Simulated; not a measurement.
Results of PBE-D3(BJ) (PAW) for Fe3Si (Fm-3m, No. 225; start mp-2199).

Settings: plane-wave cutoff 500 eV, spin-polarised start, scalar-relativistic PAW data made under PBE.

Cell (relaxed at this level):

```
Fe3Si
1.0
    0.00000     2.77337     2.77337
    2.77337     0.00000     2.77337
    2.77337     2.77337     0.00000
Fe Si
3 1
Cartesian
  4.16005   4.16005   4.16005
  1.38668   1.38668   1.38668
  2.77337   2.77337   2.77337
  0.00000   0.00000   0.00000
```

Task: Estimate the magnetic moment (largest site, within a sphere) that the calculation returns.

Result: 
* **magnetic moment (largest site, within a sphere)**: 2.48 μB

Note: the magnetic order was assumed, not searched for or taken from measurement; the relaxation could not lower the start's symmetry, so the cell can be a saddle point above a distorted one.

Moments are spin moments.

Computed values are for the static lattice.

A start named mp-… is a Materials Project structure, which can be a computed phase never made.
